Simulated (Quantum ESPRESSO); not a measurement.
Worked example: self-consistent single point of AgAu (R-3m, 2 atoms in the cell) in Quantum ESPRESSO.

Method of the run: PBEsol, GBRV 1.5 ultrasoft (PBESOL) pseudopotentials (plane waves; Quantum ESPRESSO 7.5).

```xyz
2
Lattice="1.4576 -0.8415 4.7306 0.0000 1.6831 4.7306 -1.4576 -0.8415 4.7306" Properties=species:S:1:pos:R:3 pbc="T T T"
Ag     0.0000     0.0000     0.0000
Au     0.0000     0.0000     7.0960
```

Reference input (self-consistent single point, DFT, PBEsol, plane waves, GBRV 1.5 ultrasoft (PBESOL) pseudopotentials): ecutwfc = 40 Ry; ecutrho = 320 Ry; occupations = smearing; smearing = cold; degauss = 0.0036749 Ry; potentials = {Ag: ag_pbesol_v1.4.uspp.F.UPF, Au: au_pbesol_v1.uspp.F.UPF}; K_POINTS = automatic 14 14 14 0 0 0; conv_thr = 1e-10 Ry; mixing_beta = 0.7. This run's input differs from it in these lines:

```diff
@@ -17,5 +17,3 @@
  ecutrho = 320
- occupations = 'smearing'
- smearing = 'cold'
- degauss = 0.0036749
+ occupations = 'tetrahedra_opt'
 /
```

Log, with long lists cut:

```
     Self-consistent Calculation

     iteration #  1     ecut=    40.00 Ry     beta= 0.70

---- Real-time Memory Report at c_bands before calling an iterative solver
           190 MiB given to the printing process from OS
           121 MiB allocation reported by mallinfo(arena+hblkhd)
------------------

     total energy              =    -409.90443685 Ry
     estimated scf accuracy    <       0.83567808 Ry

     iteration #  2     ecut=    40.00 Ry     beta= 0.70

---- Real-time Memory Report at c_bands before calling an iterative solver
           277 MiB given to the printing process from OS
   [... lines left out ...]

---- Real-time Memory Report at c_bands before calling an iterative solver
           279 MiB given to the printing process from OS
           136 MiB allocation reported by mallinfo(arena+hblkhd)
------------------

     total energy              =    -410.30422512 Ry
     estimated scf accuracy    <          6.6E-10 Ry

     iteration # 10     ecut=    40.00 Ry     beta= 0.70

---- Real-time Memory Report at c_bands before calling an iterative solver
           279 MiB given to the printing process from OS
           136 MiB allocation reported by mallinfo(arena+hblkhd)
------------------
     End of self-consistent calculation

     the Fermi energy is    15.8408 ev

!    total energy              =    -410.30422512 Ry
     estimated scf accuracy    <          9.7E-12 Ry

     convergence has been achieved in  10 iterations

     Forces acting on atoms (cartesian axes, Ry/au):

     atom    1 type  1   force =     0.00000000    0.00000000    0.00000000
     atom    2 type  2   force =    -0.00000000   -0.00000000   -0.00000000

     Total force =     0.000000     Total SCF correction =     0.000000

          total   stress  (Ry/bohr**3)                   (kbar)     P=      -57.39
  -0.00040885   0.00000000  -0.00000000          -60.14        0.00       -0.00
   0.00000000  -0.00040885  -0.00000000            0.00      -60.14       -0.00
  -0.00000000  -0.00000000  -0.00035274           -0.00       -0.00      -51.89

   JOB DONE.
```

The run converged in 10 iterations. Against the reference run the free energy goes up by 3.3 meV/atom and the pressure stays near -5.74 GPa while the zz stress (positive for compression) goes from -5.80 to -5.19 GPa. Quantum ESPRESSO warns in this run that forces and stresses with tetrahedra are not recommended, so the stress change shouldn't be read as a better value. Both runs use a single k-mesh, and the differences may shift on a denser one.

The starting cell comes from a database of computed structures (which also holds hypothetical and non-ambient phases and stackings), without a prior relaxation at this level. With a pressure of about -6 GPa the cell is away from its equilibrium volume at this level.

Cost on one core of a shared machine: roughly 2 min.
